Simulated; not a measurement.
Structures of equal composition on the (111)B surface of zinc-blende InP (P plane on top): 2x2 Mg adatom at H3; 2x2 Mg adatom at T4. The slabs share one bottom face, and each structure is named by its start. These are constructed structures in small cells; real faces may alloy, dewet or reconstruct in larger ones, and not all known structures of the face are among them. Slabs of about 15 Å, Fermi-Dirac smearing of 0.025 eV. Bottom of the slabs: H caps. Relaxed from the named starts with such symmetry as they have, on meshes of like density; energies extrapolated to zero smearing; spin only where a row says so; no spin-orbit coupling, no U. Brackets mark spin-polarised runs, whose order is one that fits the cell.

All values below come from PBE (plane waves to 420 eV, PAW).

**Question.** Order them by energy per 1x1 cell (lowest first) at the level PBE.

**Answer.** 2x2 Mg adatom at H3 (0.000 eV [spin, 1.0 μB a cell], a narrow gap of 0.21 eV by band count), 2x2 Mg adatom at T4 (0.102 eV (3 Mg–P bonds formed) [spin, 1.0 μB a cell], a narrow gap of 0.06 eV by band count)
